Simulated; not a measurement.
Consider a 16-atom cell of (Zn,Cd,Mg)Se started in the zinc blende structure, site fractions Zn 0.375, Cd 0.500, Mg 0.125, short-range order -0.12 among the nearest mixed sites (0 is random, a negative value favours unlike neighbours), space group Cm at the end. Its start:

```xyz
16
Lattice="0.0010 6.0128 6.0119 6.0128 0.0010 6.0119 6.0136 6.0136 0.0003" Properties=species:S:1:pos:R:3 pbc="T T T"
Zn    -0.0068     0.0142    -0.0034
Cd     3.0127     3.0059     0.0302
Mg     3.0289     0.0230     3.0013
Cd     5.9833     2.9774     3.0002
Cd     0.0272     3.0331     3.0070
Zn     3.0015     6.0074     3.0012
Zn     3.0212     3.0002     6.0085
Cd     6.0128     6.0196     6.0420
Se     1.4556     1.3877     1.4589
Se     4.5106     4.6557     1.5034
Se     4.4828     1.4769     4.6268
Se     7.5542     4.5483     4.4656
Se     1.5662     4.5721     4.5684
Se     4.4296     7.4355     4.4239
Se     4.3947     4.4625     7.4708
Se     7.6626     7.5175     7.5152
```

The mixing enthalpy is taken against the end members in the zinc blende type (which need not be the stable form of CdSe and MgSe), relaxed in the same cell and mesh.

All values below come from PBE (plane waves to 420 eV, PAW). Scalar-relativistic, without spin–orbit coupling; PBE gaps are too small against experiment. Its k-point mesh 4×4×4, Fermi–Dirac width 0.01 eV.

```json
[
 {"end member": "ZnSe", "weight": "0.375", "volume per atom (Å³)": "23.56"},
 {"end member": "CdSe", "weight": "0.500", "volume per atom (Å³)": "29.73"},
 {"end member": "MgSe", "weight": "0.125", "volume per atom (Å³)": "27.00"}
]
```

Question: Predict the alloy's volume, bond lengths, mixing enthalpy and gap.

Answer: The volume per atom is 26.98 Å³ and the Cd–Se bonds (within 1.22 times the sum of covalent radii) comes out as 2.659 Å on average, from 2.631 to 2.688 (16). The Se–Zn bonds (within 1.22 times the sum of covalent radii) is 2.526 Å on average, from 2.480 to 2.567 (12) and the Mg–Se bonds (within 1.22 times the sum of covalent radii) comes out as 2.582 Å on average, from 2.548 to 2.615 (4). The mixing enthalpy per site of the mixed sublattice is 38 meV and the departure of the mean lattice parameter from Vegard's line comes out as under 0.15 %, inside the noise of the relaxations. The PBE gap over the mesh and listed points off it is 0.82 eV.
